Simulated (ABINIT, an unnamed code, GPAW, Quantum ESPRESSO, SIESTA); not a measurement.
**InN (P6_3mc, 8 atoms in the cell) computed with different codes at matched settings**

Self-consistent single point.

```
CELL_PARAMETERS angstrom
      3.40062     0.00000     0.00000
     -1.70031     2.94502     0.00000
      0.00000     0.00000    11.13276
ATOMIC_POSITIONS crystal
  In 0.00000 0.00000 0.00000
  In 0.00000 0.00000 0.50000
  In 0.66667 0.33333 0.75018
  In 0.33333 0.66667 0.25018
  N  0.00000 0.00000 0.81216
  N  0.00000 0.00000 0.31216
  N  0.66667 0.33333 0.56329
  N  0.33333 0.66667 0.06329
```

All programs got the same cell, k-point mesh and kind of occupations (in the unnamed code's words: kpoints.mp_grid.grid = 9 9 3; scf.occupations.method = fermi_dirac; scf.occupations.width = 0.1 eV); potentials, basis and cutoffs are each program's usual ones.

```json
[
 {"code": "unnamed code", "model": "PBE, default PAW files", "pressure (GPa)": "23.78", "largest force (eV/Å)": "0.126", "k-points": "24", "cutoff": "default"},
 {"code": "GPAW", "model": "PBE, GPAW PAW datasets PBE (gpaw-data 1.0.1)", "pressure (GPa)": "–", "largest force (eV/Å)": "0.126", "k-points": "24", "cutoff": "900 eV"},
 {"code": "ABINIT", "model": "PBE, norm-conserving pseudopotentials (PseudoDojo nc-sr-05 PBE standard)", "pressure (GPa)": "24.73", "largest force (eV/Å)": "0.127", "k-points": "24", "cutoff": "42 Ha"},
 {"code": "Quantum ESPRESSO", "model": "PBE, GBRV 1.5 ultrasoft (PBE) pseudopotentials", "pressure (GPa)": "22.22", "largest force (eV/Å)": "0.123", "k-points": "24", "cutoff": "40 Ry"},
 {"code": "SIESTA", "model": "GGA PBE, numerical atomic orbitals DZP, PseudoDojo PBE standard norm-conserving potentials (rewritten from UPF to PSML)", "pressure (GPa)": "26.92", "largest force (eV/Å)": "0.131", "k-points": "122", "cutoff": "grid 350 Ry"}
]
```

Size of the force on each atom (eV/Å): Sizes of forces hide their directions.

| code | In1 | In2 | In3 | In4 | N5 | N6 | N7 | N8 |
|---|---|---|---|---|---|---|---|---|
| unnamed code | 0.034 | 0.034 | 0.012 | 0.012 | 0.104 | 0.104 | 0.126 | 0.126 |
| GPAW | 0.034 | 0.034 | 0.013 | 0.013 | 0.105 | 0.105 | 0.126 | 0.126 |
| ABINIT | 0.032 | 0.032 | 0.011 | 0.011 | 0.106 | 0.106 | 0.127 | 0.127 |
| Quantum ESPRESSO | 0.037 | 0.037 | 0.014 | 0.014 | 0.101 | 0.101 | 0.123 | 0.123 |
| SIESTA | 0.027 | 0.027 | 0.025 | 0.025 | 0.122 | 0.122 | 0.131 | 0.131 |

A dash marks a value that a program does not give, or that is left out as unsure.

No clean gap comes from the unnamed code, GPAW, ABINIT, Quantum ESPRESSO and SIESTA: levels at the Fermi energy touch, overlap or are partly filled at this smearing.

The spread over the programs that give each value: pressure within 4.70 GPa; largest force within 0.008 eV/Å.

The starting cell was generated: these elements placed on a structure prototype, without a prior relaxation; it need not be a known phase or ordering of this composition. Its lattice was rescaled by a random factor within 2.5 % of one. On the unnamed code's run: In the base run, with a pressure of about 24 GPa the cell is away from its equilibrium volume at this level. The run gives no clean gap (levels at the Fermi energy touch, overlap or are partly filled at this smearing), which alone does not show that the compound is a metal.

Why do the programs differ, and what cannot be compared?

Differences of this kind can come from the potentials, where these differ, and from what each basis and cutoff leave unconverged. The zero of total energies and Fermi levels follows the potentials and each program's conventions, so they are not compared here. SIESTA uses small atom-centred bases, whose incompleteness enters pressures, forces and empty levels differently from a plane-wave cutoff. The unnamed code's pressure is given at a fixed set of plane waves, as the other plane-wave codes print theirs; with its correction for the finite basis it is 24.20 GPa (the shift of 0.42 GPa shows how far the cutoff is from converged). The pressure of GPAW is left out: its cutoff lies under the one at which its stress was checked. The programs reduce the same mesh by symmetry to different extents, which changes the work and not the result. In the pressure, Quantum ESPRESSO (by 1.56) and SIESTA (by 3.14) lie more than 1 GPa from the median of the plane-wave programs.

Left out of this page: FLEUR (stopped by limits of time or memory).

Keys are those of the unnamed code.
